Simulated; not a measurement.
The parent structure is KI in the rock salt structure (space group Fm-3m, No. 225).

```yaml
crystal:
  lattice:
    - [0.00000, 3.59121, 3.59121]
    - [3.59121, 0.00000, 3.59121]
    - [3.59121, 3.59121, 0.00000]
  atoms:
    - { symbol: K, position: [0.00000, 0.00000, 0.00000] }
    - { symbol: I, position: [0.50000, 0.50000, 0.50000] }
```

Cartesian axes are those of the cell as printed.

Level of theory: PBE, scalar-relativistic without spin-orbit coupling.

Base values:

| Quantity | Value |
|---|---|
| Band gap | 3.86 eV |
| Electron mass | 0.34 mₑ (at Γ) |

It is then changed as follows: biaxial strain +0.50 %, plane normal [001], relaxed out of plane (Cartesian); in-plane vectors clamped, the third vector and the atoms free.

Predict the new out-of-plane strain.

The out-of-plane strain is -0.16 %.

How does this affect the band gap?

The band gap decreases by 0.02 eV (3.86 eV → 3.84 eV).

Predict the new electron mass.

The electron mass is still 0.34 mₑ (at Γ).

Predict the new in-plane stress.

The mean in-plane stress (compression positive) is -0.1 GPa.

With I present, leaving out spin-orbit coupling can change the band edges. Effective masses come from finite differences of ±0.01 Å⁻¹. Whether these cells are dynamically stable was not tested.
